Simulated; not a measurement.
Starting geometry of a relaxation of a model of amorphous Si$_{24}$O$_{48}$H$_{2}$, as a machine-learned potential (CHGNet) left it. It is a model cell: composition and starting density were chosen by hand, and all elements were melted together. Formal charges leave 2 electrons over.

```
HO24Si12
1.0
   10.59170     0.00000     0.00000
    0.00000    10.59170     0.00000
    0.00000     0.00000    10.59170
Si O H
24 48 2
Direct
  0.09359   0.37709   0.25307
  0.33137   0.96565   0.98334
  0.87719   0.96611   0.73773
  0.58500   0.62529   0.27796
  0.14786   0.11972   0.13215
  0.78177   0.10876   0.48585
  0.43511   0.39454   0.75479
  0.90359   0.06491   0.00911
  0.16571   0.63820   0.91919
  0.14074   0.40861   0.74637
  0.74762   0.56353   0.02609
  0.94335   0.77262   0.07455
  0.33515   0.71160   0.13892
  0.62830   0.84547   0.71749
  0.83298   0.30999   0.13733
  0.31844   0.98845   0.54293
  0.16714   0.86167   0.75356
  0.09434   0.65662   0.27720
  0.05876   0.03368   0.40108
  0.47146   0.09832   0.76433
  0.01489   0.48288   0.48561
  0.55532   0.57746   0.80887
  0.73441   0.39356   0.40076
  0.58268   0.88343   0.43865
  0.53895   0.48882   0.67805
  0.81058   0.16889   0.07707
  0.12522   0.49608   0.87512
  0.68164   0.54914   0.88981
  0.18634   0.71225   0.78503
  0.62677   0.51078   0.38123
  0.61494   0.80980   0.56908
  0.21984   0.93559   0.88032
  0.49573   0.25154   0.77332
  0.74463   0.33416   0.25817
  0.97134   0.73141   0.22154
  0.19947   0.05714   0.46583
  0.20373   0.27173   0.19042
  0.25273   0.87616   0.62590
  0.67885   0.00756   0.42415
  0.54891   0.73309   0.79194
  0.43341   0.93667   0.45022
  0.22036   0.73900   0.24293
  0.92108   0.10568   0.41095
  0.11320   0.51861   0.20255
  0.07804   0.27069   0.77086
  0.02236   0.91118   0.72444
  0.38058   0.84558   0.06963
  0.44196   0.49180   0.87976
  0.06412   0.73104   0.99053
  0.06443   0.61812   0.42433
  0.86409   0.46239   0.45510
  0.28966   0.39154   0.70335
  0.08908   0.04836   0.24996
  0.28177   0.62847   0.02044
  0.28210   0.06747   0.08964
  0.66174   0.58933   0.14987
  0.43848   0.63374   0.22362
  0.60672   0.77179   0.33197
  0.83052   0.69125   0.01547
  0.77914   0.84698   0.75412
  0.04864   0.12777   0.01657
  0.05894   0.47346   0.63071
  0.82639   0.43052   0.04270
  0.09288   0.37055   0.40538
  0.90994   0.92400   0.07193
  0.82764   0.05874   0.62480
  0.97909   0.30328   0.18875
  0.72554   0.25593   0.48357
  0.43320   0.04910   0.90573
  0.36949   0.08918   0.64794
  0.58220   0.99404   0.73224
  0.86819   0.05606   0.86224
  0.07933   0.23516   0.85576
  0.28929   0.26845   0.22565
```

Level of theory: PBE, scalar-relativistic without spin-orbit coupling (plane waves to 420 eV, PAW). Sampling: the zone centre alone; Fermi-Dirac width 0.02 eV; no spin polarisation. The cell may change its shape at fixed volume.

Bonds are counted up to Si-Si 2.60 Å, Si-O 1.98 Å, Si-H 1.70 Å, O-O 1.58 Å, O-H 1.16 Å, H-H 0.90 Å. Two cations that share two anions don't count as bonded, nor two that share one unless they lie closer than Si-Si 2.38 Å.

What does the relaxation do?

The energy falls by 48 meV/atom in 31 steps, and the largest force component goes from 3.19 to 0.027 eV/Å. The calculation finished and met its thresholds. Stress components of up to 2.3 GPa stay. Mean coordination at one set of cut-offs (metal atoms count anions alone where O, N, F or Cl are present): Si 3.96 to 4.04, O 2.02 to 2.02, H 1.00 to 1.00.

Which 6 atoms move most, and how (Å, apart from the cell's own change and a common shift)?


```
atom     dx     dy     dz
----  -----  -----  -----
H73   -0.48  -0.11  -0.99
Si19   0.14  -0.73  -0.32
O43    0.05  -0.77  -0.08
O72    0.50   0.38  -0.28
O45    0.22  -0.20  -0.61
Si18  -0.04   0.61   0.18
```
